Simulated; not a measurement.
**A computed series for Ir: response to strain and stress**

The parent structure is Ir in the fcc (Cu type) structure (space group Fm-3m, No. 225; relaxed with 0.1 eV smearing).

```yaml
crystal:
  lattice:
    - [0.00000, 1.93579, 1.93579]
    - [1.93579, 0.00000, 1.93579]
    - [1.93579, 1.93579, 0.00000]
  atoms:
    - { symbol: Ir, position: [0.00000, 0.00000, 0.00000] }
```

Cartesian axes are those of the cell as printed.

Strains are applied to the cell and any free atomic positions relax; under biaxial strain the out-of-plane vector relaxes too; under stress the whole cell relaxes.

The values are results of Kohn–Sham DFT with the PBE functional, run with PAW and 420 eV plane waves, no spin-orbit coupling, not measurements.

Candidates:
(a) uniaxial stress, 8 GPa tension along x
(b) biaxial strain −0.74 %, plane normal [001], relaxed out of plane
(c) uniaxial strain ε_zz = +3.14 %
(d) biaxial strain −3.74 %, plane normal [001], relaxed out of plane
(e) tensor shear ε_xz = +0.53 %

Notes on the quantities. energy relative to the base: free energy F.

Task: Order them by energy relative to the base, highest first.

Result: (d) biaxial strain −3.74 %, plane normal [001], relaxed out of plane (+90 meV/atom), (c) uniaxial strain ε_zz = +3.14 % (+24 meV/atom), (a) uniaxial stress, 8 GPa tension along x (+6.6 meV/atom), (b) biaxial strain −0.74 %, plane normal [001], relaxed out of plane (+3.2 meV/atom), (e) tensor shear ε_xz = +0.53 % (+1.3 meV/atom)

Stability under load was not tested beyond the relaxation. The final runs are not spin-polarised.
